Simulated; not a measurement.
LaI₃ (Cmcm, No. 63; cell taken from a computed entry)

All values below come from PBEsol (PAW).

Numerical settings: plane-wave cutoff 500 eV, 10×10×4 k mesh (along the axes of the cell as run), gaussian smearing 0.02 eV, scalar-relativistic PAW data made under PBE.

Cell (relaxed at this level):

```
CELL_PARAMETERS angstrom
      2.18799    -7.09626     0.00000
      2.18799     7.09626     0.00000
      0.00000     0.00000     9.90592
ATOMIC_POSITIONS crystal
  La 0.25820 0.74180 0.25000
  La 0.74180 0.25820 0.75000
  I  0.64677 0.35323 0.43561
  I  0.35323 0.64677 0.56439
  I  0.35323 0.64677 0.93561
  I  0.64677 0.35323 0.06439
  I  0.08128 0.91872 0.75000
  I  0.91872 0.08128 0.25000
```

```
Property                       Result
--------  ---------------------------
band gap  1.77 eV (on the SCF k mesh)
```

Note: the relaxation could not lower the start's symmetry, so the cell can be a saddle point above a distorted one.

Spin–orbit coupling is not included; with these elements it can move the gap by several tenths of an eV or more.

Static lattice: no zero-point or thermal effects.
